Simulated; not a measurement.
Step 3 of the relaxation of Sn interstitial in bulk hexagonal BN (AA'), charge 0: positions (Å) and forces (eV/Å). Calculation: PBE-D3(BJ), PAW (plane waves to 420 eV). 2×2×3 Γ-centred k-points, no spin polarisation. The relaxation began from host sites, with small random moves. Other starts of this defect can end lower.

```
65
Lattice="10.0258 0.0000 0.0000 -5.0129 8.6826 0.0000 0.0000 0.0000 6.6210" Properties=species:S:1:pos:R:3:forces:R:3 pbc="T T T"
B     -0.0050     1.4782     1.9085    0.2117    0.4117    0.7147
B      1.2684     0.7399     4.7792    0.1117   -0.0941   -0.7551
N     -0.0151     1.4747     4.5879    0.0731    0.5088   -0.2619
N      1.2704     0.7383     2.0443    0.3119   -0.0130    0.2625
B     -1.2560     3.6246     1.6653    0.0131    0.0611   -0.0133
B     -0.0068     2.9132     4.8329    0.0132   -0.3736   -0.1786
N     -1.2601     3.6180     4.9394    0.0034    0.1536   -0.0507
N     -0.0020     2.9135     1.7055   -0.0701   -0.1639    0.1858
B     -2.5086     5.7869     1.6710    0.0229    0.0707    0.0275
B     -1.2565     5.0668     4.9621   -0.0335   -0.0961    0.0355
N     -2.5113     5.7857     4.9431    0.0310    0.0967    0.0052
N     -1.2583     5.0684     1.6407   -0.0050   -0.0585   -0.0667
B     -3.7377     7.9398     1.9635    0.1099    0.1760    0.5922
B     -2.5064     7.2288     4.8544    0.0703   -0.0496   -0.2945
N     -3.7483     7.9358     4.6066    0.1037    0.0890   -0.2363
N     -2.5048     7.2317     1.7176    0.0893   -0.0363    0.2479
B      2.5100     1.4541     1.7872   -0.1100   -0.1278    0.2801
B      3.7596     0.7250     4.9554    0.0230    0.0965   -0.0161
N      2.5216     1.4552     4.9273   -0.1298    0.0003   -0.1315
N      3.7546     0.7223     1.6856   -0.0056    0.1571    0.0386
B      1.2501     3.6227     1.6758    0.0201    0.1081    0.0094
B      2.5095     2.8938     4.9542   -0.0236   -0.0580   -0.0192
N      1.2506     3.6147     4.9432   -0.0172    0.1428   -0.0289
N      2.5032     2.8959     1.6840    0.0002    0.0209    0.0227
B     -0.0051     5.7888     1.6420   -0.0453    0.0294   -0.0192
B      1.2518     5.0642     4.9680   -0.0616   -0.0803    0.0269
N     -0.0036     5.7866     4.9651    0.0072    0.0349   -0.0141
N      1.2464     5.0672     1.6443    0.0204   -0.0965   -0.0580
B     -1.2559     7.9605     1.6801   -0.0748   -0.1197   -0.0042
B     -0.0060     7.2336     4.9651   -0.0204    0.0192    0.0731
N     -1.2589     7.9585     4.9459   -0.0592   -0.0780    0.0083
N     -0.0112     7.2341     1.6425    0.0709    0.0450   -0.0595
B      5.0061     1.4494     1.6545    0.0678   -0.0993   -0.0235
B      6.2546     0.7237     4.9484    0.0580    0.0710   -0.0235
N      5.0106     1.4489     4.9831   -0.0677   -0.0391    0.0583
N      6.2613     0.7227     1.6631   -0.1118    0.0835    0.0157
B      3.7562     3.6206     1.6573   -0.0337   -0.0194   -0.0343
B      5.0095     2.8950     4.9861   -0.0260   -0.0448    0.0144
N      3.7568     3.6155     4.9838    0.0161    0.0750    0.0595
N      5.0089     2.8952     1.6555   -0.0188    0.0625   -0.0036
B      2.4966     5.7856     1.6701   -0.0851    0.1555    0.0196
B      3.7543     5.0591     4.9483   -0.0257   -0.1298   -0.0467
N      2.5025     5.7871     4.9501    0.0388    0.1821   -0.0220
N      3.7536     5.0677     1.6713    0.1450    0.0340   -0.0141
B      1.2401     7.9537     1.6645    0.0223    0.0178    0.0236
B      2.4944     7.2351     4.8436   -0.1791   -0.1673   -0.3885
N      1.2451     7.9603     4.9503    0.1064   -0.0721   -0.0515
N      2.4805     7.2272     1.6998   -0.0409   -0.0719    0.1639
B      7.4982     1.4611     1.7490    0.2803   -0.0638    0.2950
B      8.7377     0.7532     4.6619   -0.2001   -0.4260   -0.6887
N      7.5013     1.4542     4.9025   -0.0174    0.0425   -0.2211
N      8.7523     0.7539     1.9891   -0.6036   -0.1650    0.3052
B      6.2591     3.6228     1.6491    0.0463   -0.0631   -0.0473
B      7.5104     2.8977     4.9511   -0.0411   -0.0298   -0.0544
N      6.2612     3.6169     4.9867    0.0389    0.0495    0.0726
N      7.5149     2.9014     1.6592   -0.1082   -0.0236    0.0407
B      5.0090     5.7860     1.7624   -0.0378   -0.1714    0.4084
B      6.2630     5.0606     4.9496   -0.1107   -0.1036   -0.0539
N      5.0059     5.7663     4.8970    0.0301    0.2104   -0.1606
N      6.2612     5.0677     1.6711   -0.0566    0.0546   -0.0047
B      3.7202     7.9508     1.8652    0.1989   -0.0710    0.6865
B      4.9968     7.2000     4.6867    0.1379   -0.2307   -0.7371
N      3.7196     7.9433     4.5428   -0.0313    0.2802   -0.1832
N      5.0131     7.2100     2.0344   -0.0970   -0.1044    0.1878
Sn    -0.0236    -0.0224    -0.0113    0.0553    0.0003    0.0858
```

The cell's energy here lies 1.44 eV above the relaxed end, reached after 29 steps.
